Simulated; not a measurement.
Surface energy of the (31-41) surface of hcp Re in its 1x1 cell, outermost plane spacing 0.11 Å in the ideal cut, worked from total energies, which count from the potentials' own zero.

The numbers are results of PBE (plane waves to 420 eV, PAW), not measurements.

Slab: 32 atoms, 10.0 Å thick at the start (thin: gaps and levels are the slab's own); k 7x5x1, smearing 0.1 eV, dipole-corrected; all atoms relaxed; start symmetry kept, larger cells not searched; no spin, no spin-orbit, no U.

```json
[
 {"quantity": "slab, Re32", "value": "-347760.0432 eV"},
 {"quantity": "bulk cell, Re2, on the slab's in-plane mesh", "value": "-21736.1535 eV"},
 {"quantity": "area of one face", "value": "45.340 Å²"}
]
```

### Question
What surface energy follows, as the mean over the slab's two faces?

### Answer
the slab holds N = 16 bulk cells, so E(slab) − N·E(bulk) = 18.412 eV. Divided by 2A = 90.68 Å² this is 203.0 meV/Å², and with 1 eV/Å² = 16.02 J/m², γ = 3.25 J/m².
